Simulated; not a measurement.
Step 2 of the relaxation of Ge vacancy + P on the Ge site + P on the Ge site + P on the Ge site + P on the Ge site in germanium, charge 0: positions (Å) and forces (eV/Å). These are PBE, PAW (plane waves to 420 eV) values and carry that method's errors. 2×2×2 shifted k-points, no spin polarisation. The relaxation began from host sites, with small random moves.

```
63
Lattice="11.5200 0.0000 0.0000 0.0000 11.5200 0.0000 0.0000 0.0000 11.5200" Properties=species:S:1:pos:R:3:forces:R:3 pbc="T T T"
Ge     0.1133     2.8127     2.8179   -0.1300   -0.0783   -0.0926
P      1.3173     1.3182     1.3154    0.3009    0.2834    0.3034
Ge     1.4335     4.3168     4.3159    0.1639   -0.0532   -0.0492
Ge     2.8153     0.1149     2.8167   -0.0894   -0.1252   -0.0988
Ge     2.8197     2.8162     0.1145   -0.1073   -0.0819   -0.1277
Ge     4.3174     1.4307     4.3193   -0.0582    0.1740   -0.0562
Ge     4.3156     4.3186     1.4363   -0.0339   -0.0544    0.1577
Ge     0.0009     0.0011     5.7612    0.0100    0.0114    0.0113
Ge    -0.1202     2.8186     8.7106    0.1734   -0.1182    0.0555
Ge     1.4063     1.4076     7.2702   -0.0505   -0.0484   -0.0341
Ge     1.4092     4.2555    10.1132   -0.0732    0.0404    0.0751
Ge     2.8171    -0.1171     8.7122   -0.1220    0.1697    0.0641
Ge     2.8597     2.8591     5.7818    0.0474    0.0550    0.1423
Ge     4.2596     1.4096    10.1134    0.0289   -0.0861    0.0716
Ge     4.3110     4.3117     7.2136    0.0204    0.0109   -0.0424
Ge     0.0004     5.7602     0.0005    0.0098    0.0085    0.0049
Ge    -0.1146     8.7086     2.8252    0.1358    0.0735   -0.1549
Ge     1.4043     7.2722     1.4027   -0.0325   -0.0515   -0.0160
Ge     1.4114    10.1143     4.2581   -0.0805    0.0646    0.0523
Ge     2.8572     5.7845     2.8588    0.0435    0.1430    0.0470
Ge     2.8238     8.7087    -0.1155   -0.1467    0.0767    0.1451
Ge     4.3112     7.2116     4.3132    0.0197   -0.0383    0.0193
Ge     4.2582    10.1128     1.4132    0.0381    0.0692   -0.0795
Ge     0.0022     5.7613     5.7608    0.0098   -0.0102    0.0028
Ge     0.1138     8.7024     8.7012   -0.1215    0.0997    0.1270
Ge     1.4373     7.2032     7.2050    0.1361    0.0579    0.0358
P      1.3118    10.2017    10.2055    0.3376   -0.2976   -0.2978
Ge     2.8588     5.7410     8.6633    0.0655   -0.1424   -0.0591
Ge     2.8604     8.6639     5.7428    0.0758   -0.0603   -0.1281
Ge     4.3186     7.2016    10.0861   -0.0500    0.0812   -0.1536
Ge     4.3184    10.0917     7.2049   -0.0712   -0.1772    0.0695
Ge     5.7601    -0.0002     0.0029    0.0211    0.0195    0.0058
Ge     5.7804     2.8559     2.8602    0.1361    0.0739    0.0492
Ge     7.2698     1.4090     1.4067   -0.0491   -0.0615   -0.0536
Ge     7.2097     4.3100     4.3124   -0.0326    0.0175    0.0175
Ge     8.7070    -0.1161     2.8184    0.0722    0.1607   -0.1109
Ge     8.7089     2.8208    -0.1164    0.0668   -0.1224    0.1522
Ge    10.1091     1.4085     4.2600    0.0863   -0.0807    0.0256
Ge    10.1142     4.2566     1.4104    0.0684    0.0412   -0.0671
Ge     5.7619     0.0012     5.7633    0.0045    0.0192   -0.0039
Ge     5.7422     2.8597     8.6633   -0.1353    0.0671   -0.0715
Ge     7.2064     1.4372     7.2047    0.0304    0.1346    0.0487
Ge     7.2033     4.3182    10.0865    0.0760   -0.0416   -0.1515
Ge     8.7019     0.1134     8.7029    0.1075   -0.1283    0.1091
Ge     8.6625     2.8593     5.7424   -0.0586    0.0955   -0.1293
P     10.2008     1.3138    10.2028   -0.2908    0.3161   -0.2834
Ge    10.0881     4.3203     7.2046   -0.1687   -0.0551    0.0673
Ge     5.7609     5.7608     0.0000   -0.0068   -0.0167    0.0218
Ge     5.7423     8.6619     2.8617   -0.1381   -0.0742    0.0662
Ge     7.2035     7.2018     1.4365    0.0479    0.0605    0.1454
Ge     7.2018    10.0890     4.3183    0.0822   -0.1631   -0.0491
Ge     8.6625     5.7404     2.8608   -0.0667   -0.1398    0.0688
Ge     8.6997     8.7045     0.1162    0.1374    0.1110   -0.1232
Ge    10.0853     7.2027     4.3213   -0.1411    0.0694   -0.0670
P     10.2046    10.2066     1.3178   -0.3048   -0.3257    0.3139
Ge     5.7596     5.7589     5.7622    0.0136    0.0198    0.0032
Ge     5.7793     8.6638     8.6610    0.1460   -0.0740   -0.0616
Ge     7.2109     7.2124     7.2095   -0.0284   -0.0243   -0.0228
Ge     7.2649    10.1141    10.1140   -0.0663    0.0503    0.0548
Ge     8.6627     5.7852     8.6641   -0.0688    0.1209   -0.0755
Ge     8.6642     8.6653     5.7810   -0.0868   -0.0689    0.1398
Ge    10.1140     7.2682    10.1161    0.0464   -0.0557    0.0525
Ge    10.1150    10.1142     7.2672    0.0501    0.0591   -0.0665
```

The cell's energy here lies 0.14 eV above the relaxed end, reached after 5 steps.
